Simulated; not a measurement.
The reference is Nb in the bcc (W type) structure (space group Im-3m, No. 229; a = 3.2729 Å; relaxed with 0.1 eV smearing). Axes: x, y, z lie along the cube axes.

Calculations: PBEsol (PAW; 420 eV plane waves; no SOC), earlier PAW set.

Base values:

The shortest interatomic distance comes out as 5.356 bohr.

The change: uniaxial strain ε_zz = +2.39 %, all other strain components held at zero; the primitive cell holds one atom, so no internal coordinate can relax.

Task: What does the calculation give for the energy relative to the base after the change?

Result: The energy increases by 7.9 meV/atom.

Task: What does the calculation give for the stress after the change?

Result: The stress (xx, yy, zz, yz, xz, xy; compression positive) amounts to (-3.1, -3.1, -5.9, 0.0, 0.0, 0.0) GPa.

No phonon test of stability was made. All final runs are without spin polarisation.
